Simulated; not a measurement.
We consider cubic perovskite CsPbF3, described by r²SCAN+rVV10 (plane waves, PAW).

Run with plane-wave cutoff 560 eV, 8×8×8 k mesh, Fermi–Dirac smearing 0.01 eV, scalar-relativistic PAW data made under PBE.

Cell (relaxed at this level):

```yaml
crystal:
  lattice:
    - [4.80137, 0.00000, 0.00000]
    - [0.00000, 4.80137, 0.00000]
    - [0.00000, 0.00000, 4.80137]
  atoms:
    - { symbol: Cs, position: [0.00000, 0.00000, 0.00000] }
    - { symbol: Pb, position: [0.50000, 0.50000, 0.50000] }
    - { symbol: F, position: [0.50000, 0.00000, 0.50000] }
    - { symbol: F, position: [0.00000, 0.50000, 0.50000] }
    - { symbol: F, position: [0.50000, 0.50000, 0.00000] }
```

Question: Predict the bulk modulus B0, band gap, direct gap at Γ and pressure derivative B′ of the bulk modulus.

Answer: 
bulk modulus B0: 48.7 GPa
band gap: 3.04 eV
direct gap at Γ: 8.76 eV
pressure derivative B′ of the bulk modulus: 4.8

Spin–orbit coupling is not included; with these elements it can move the gap by several tenths of an eV or more.

The computed numbers hold no vibrational or temperature effects.

The result took around 4 core-minutes (rough).

The program is a quantum-chemistry and plane-wave code.
